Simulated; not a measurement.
Consider this model of molten Al32O24N16. The frame is taken from the liquid, at a set temperature of 3200 K (mean kinetic temperature of the stretch 2865 K), run with the CHGNet potential and a short-range wall. O and N atoms were pushed apart under 1.9 Å during the dynamics, to hinder bonds among them. The volume is set by the preparation, not predicted. It is a model cell: composition and starting density were chosen by hand, and all elements were melted together. The stretch lasted under a few ps.

```
Al4N2O3
1.0
    9.53014     0.00000     0.00000
    0.00000     9.53014     0.00000
    0.00000     0.00000     9.53014
Al O N
32 24 16
Direct
  0.23788   0.13869   0.03228
  0.05782   0.01018   0.81386
  0.59176   0.11628   0.04919
  0.27121   0.80184   0.58524
  0.90776   0.05459   0.11107
  0.82891   0.57043   0.67519
  0.30429   0.43901   0.58328
  0.90896   0.33247   0.07795
  0.68659   0.40191   0.23052
  0.96233   0.86585   0.32720
  0.56711   0.72521   0.78236
  0.78354   0.49353   0.90796
  0.99804   0.79375   0.66032
  0.25767   0.63421   0.83559
  0.76112   0.11036   0.38573
  0.60815   0.42630   0.58331
  0.69173   0.06019   0.77993
  0.35585   0.91717   0.83967
  0.80931   0.85951   0.89867
  0.33108   0.38033   0.10440
  0.43828   0.27000   0.37575
  0.35603   0.71794   0.10739
  0.25779   0.19950   0.64844
  0.48908   0.37419   0.83168
  0.04379   0.25322   0.34197
  0.57696   0.89369   0.43272
  0.08852   0.35307   0.86337
  0.65132   0.73652   0.11744
  0.04209   0.56310   0.42065
  0.91536   0.27951   0.60215
  0.06854   0.74238   0.05871
  0.47979   0.62635   0.35256
  0.50138   0.77582   0.23123
  0.44926   0.75596   0.48337
  0.55651   0.19052   0.87701
  0.05637   0.06399   0.36105
  0.98138   0.37859   0.45474
  0.68887   0.56625   0.49257
  0.75265   0.03971   0.97465
  0.10675   0.83448   0.50720
  0.77877   0.88564   0.42845
  0.97962   0.67666   0.31210
  0.19604   0.47674   0.74961
  0.79422   0.38523   0.71089
  0.86328   0.45622   0.24100
  0.11234   0.74511   0.80477
  0.22130   0.58747   0.47777
  0.03641   0.22792   0.73928
  0.65170   0.55003   0.09382
  0.96204   0.62154   0.57441
  0.19549   0.84237   0.14118
  0.95548   0.43740   0.95343
  0.35620   0.72690   0.73146
  0.56915   0.06639   0.34165
  0.33181   0.34089   0.91872
  0.74034   0.22554   0.53165
  0.78096   0.67900   0.83957
  0.46879   0.30959   0.60689
  0.21804   0.61241   0.01878
  0.51037   0.42517   0.32294
  0.11715   0.25751   0.14636
  0.87732   0.95883   0.73017
  0.21405   0.96269   0.71082
  0.51578   0.95126   0.71139
  0.46026   0.79546   0.97371
  0.66416   0.87482   0.71713
  0.06743   0.02252   0.99050
  0.56450   0.52730   0.75155
  0.21987   0.29909   0.48298
  0.79855   0.18555   0.20280
  0.87400   0.82465   0.09166
  0.40172   0.17314   0.13829
```

The numbers are results of PBE, scalar-relativistic without spin-orbit coupling (plane waves to 420 eV, PAW), not measurements. Sampling: the zone centre alone; Fermi-Dirac width 0.1 eV; no spin polarisation.

### Question
What static pressure (without the ions' kinetic part) does the frame have on this sampling and cutoff?

### Answer
-2.71 GPa

### Question
Which atoms bear the largest forces, and how large is the r.m.s. force component?

### Answer
Al8 (8.58 eV/Å along [0.08, -0.24, 0.97]), Al21 (5.57 eV/Å along [-0.50, -0.82, 0.30]), O42 (5.13 eV/Å along [-0.06, 0.75, -0.66]), Al14 (4.53 eV/Å along [-0.70, -0.59, 0.40]), Al6 (4.51 eV/Å along [-0.78, 0.26, -0.57]), Al25 (4.48 eV/Å along [0.86, -0.36, -0.37]), Al22 (4.31 eV/Å along [-0.80, 0.61, 0.00]), O52 (4.19 eV/Å along [0.19, 0.61, -0.77]). The r.m.s. component is 1.75 eV/Å.
